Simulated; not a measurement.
This concerns the energy of one form of Sn over another. The value is E(A) − E(B), in meV per atom.

A: Sn (white tin, I4₁/amd), 2 atoms in the cell, strained: lattice held at the given values, k-point mesh 15×10×10 on the run's own vectors.
```xyz
2
Lattice="3.4388 0.0000 0.0000 1.7194 4.4571 0.0000 1.7194 0.0000 4.4571" Properties=species:S:1:pos:R:3 pbc="T T T"
Sn     4.2985     2.2285     2.2285
Sn     0.0000     0.0000     0.0000
```

B: Sn (grey tin, Fd-3m), 2 atoms in the cell, k-point mesh 16×16×16 on the run's own vectors.
```yaml
crystal:
  lattice:
    - [0.00000, 3.32834, 3.32834]
    - [3.32834, 0.00000, 3.32834]
    - [3.32834, 3.32834, 0.00000]
  atoms:
    - { symbol: Sn, position: [0.50000, 0.50000, 0.50000] }
    - { symbol: Sn, position: [0.75000, 0.75000, 0.75000] }
```

Plane-wave PAW calculations with the program, its PAW set soft_1, cutoff 420 eV, 500 eV for r2SCAN. The structures are at rest with PBE, within the held lattices; other levels are single points on them. Neutral cells; Fermi-Dirac smearing of at most 0.10 eV in the solids, energies taken to zero width. The lattices are those relaxed with PBE or held as stated, so at other levels the solids can be strained, which adds to the spread. A dispersion term (D3(BJ), or D4 for r2SCAN) was computed beside these levels and is taken off wherever the name lacks it. Space groups of crystals are read within 0.01 Å. Static lattices, no vibrational contributions. Spin-orbit coupling is left out. No phonons were computed, so the higher form may be unstable once its symmetry is let go.

Problem. Give the value at the level r2SCAN.

Solution. 291 meV/atom for A less B, so Sn (grey tin, Fd-3m) (B) lies lower.

Problem. What do the other levels give, and how wide is the spread?

Solution. 
```tsv
Functional	value (meV/atom)	less r2SCAN
PBE	162	-129
```

The levels shown span 129 meV/atom, from PBE (162) to r2SCAN (291).
